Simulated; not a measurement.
**Alloy series in BP**

The reference is BP in the zinc blende structure (space group F-43m, No. 216; a = 4.537 Å).

The other end (x = 1) is AuB in the zinc blende structure (space group F-43m, No. 216; a hypothetical phase, not in the database extracts checked): 15.23 Å³/atom, gap zero; this end may not be an ambient phase.

Au replaces a fraction x of P; each row is one arrangement (x, atoms in the cell, starting space group or random), fully relaxed.

The values are results of plane-wave PAW DFT at the r2SCAN level (unnamed code 500 eV), no SOC, not measurements.

Notes on the quantities. mixing energy: to 0.01 eV only: unlike meshes or grids; against an end that may be hypothetical.

```json
[
 {"change": "base", "mixing energy": "–", "density": "2.97 g/cm³"},
 {"change": "x(Au) = 0.25, 8 atoms, Pmm2", "mixing energy": "(withheld)", "density": "5.57 g/cm³"},
 {"change": "x(Au) = 0.5, 4 atoms, R3m", "mixing energy": "+0.06 eV/atom", "density": "7.89 g/cm³"},
 {"change": "x(Au) = 0.75, 8 atoms, Cm", "mixing energy": "-0.03 eV/atom", "density": "10.30 g/cm³"}
]
```

Question: Some entries are withheld; estimate them.

Answer: 
- x(Au) = 0.25, 8 atoms, Pmm2, mixing energy: +0.11 eV/atom

Each cell is one ordered arrangement of few atoms, which overstates ordering effects compared with a random alloy. Whether these cells are dynamically stable was not tested. All final runs are without spin polarisation. Under x(Au) = 0.75, 8 atoms, Cm the cell changed shape so far that it is another structure.
